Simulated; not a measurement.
The parent structure is Li in the bcc (W type) structure (space group Im-3m, No. 229; a = 3.435 Å).

Structures relaxed with plane-wave PAW DFT at the PBE level (unnamed code 420 eV), no SOC.

Base:

Simulated powder pattern, Cu Kα, λ = 1.54184 Å (kinematic, ideal powder, no thermal factors, no anomalous dispersion; the 8 strongest lines at most, above 2 %, up to 2θ = 90°):

```
2θ (°)  I/Imax (%)    hkl
------  ----------  -----
37.01          100  (110)
53.34           17  (200)
66.69           34  (211)
78.80           10  (220)
```

The change: a fraction x = 0.5 of the Li sites is given to Na, ordered in a cell of 4 atoms (starting symmetry P2_1/m) and fully relaxed.

Starting cell:

```
CELL_PARAMETERS angstrom
     -1.92629     1.92629     1.92629
      3.85259     3.85259     0.00000
     -1.92629     1.92629    -5.77888
ATOMIC_POSITIONS crystal
  Li 0.00000 0.00000 0.00000
  Na 0.50000 0.00000 0.50000
  Na 0.25000 0.50000 0.75000
  Li 0.75000 0.50000 0.25000
```

After the change:

Simulated powder pattern, Cu Kα, λ = 1.54184 Å (kinematic, ideal powder, no thermal factors, no anomalous dispersion; the 8 strongest lines at most, above 2 %, up to 2θ = 90°):

| 2θ (°) | I/Imax (%) | hkl |
|---|---|---|
| 13.53 | 56 | (001) |
| 21.77 | 86 | (011) |
| 32.29 | 100 | (012) |
| 32.52 | 98 | (110) |
| 32.67 | 31 | (1 1 -1) |
| 34.07 | 46 | (1 0 -2) |
| 34.33 | 45 | (020) |
| 49.14 | 31 | (1 2 -2) |

The indices refer to each structure's own conventional cell; one index is shown for lines that coincide. The space group is now P2_1/m (No. 11).

These are small ordered cells, not random alloys; other orderings at the same x differ. Whether these cells are dynamically stable was not tested.
